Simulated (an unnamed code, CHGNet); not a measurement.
For LiAlO₂ (R-3m, No. 166, 4 atoms in the cell; start mp-8001; the layered α phase, a known polymorph beside tetragonal γ-LiAlO₂), the machine-learned potential CHGNet 0.3.0 (trained on PBE and PBE+U data) gives:

| Quantity | Value |
|---|---|
| lattice constant a | 2.831 Å |
| lattice parameter c | 14.367 Å |

### Question
What does HSE06 in the unnamed code (PAW) give for the same quantities?

### Answer

- lattice constant a: 2.792 Å (decreases by 1.4 %)
- lattice parameter c: 14.166 Å (decreases by 1.4 %)

Changes are worked out from the printed values.

Unless a cell is named, each level is at its own relaxed cell (CHGNet 0.3.0 8.31, HSE06 7.97 Å³/atom).

Caveats: the relaxation could not lower the start's symmetry, so the cell can be a saddle point above a distorted one (CHGNet 0.3.0, HSE06). The unnamed code's density-functional and Hartree–Fock values are scalar-relativistic unless marked +SOC, with PAW data made under PBE.

The start mp-8001 is a Materials Project structure.

The unnamed code is an electronic-structure program.
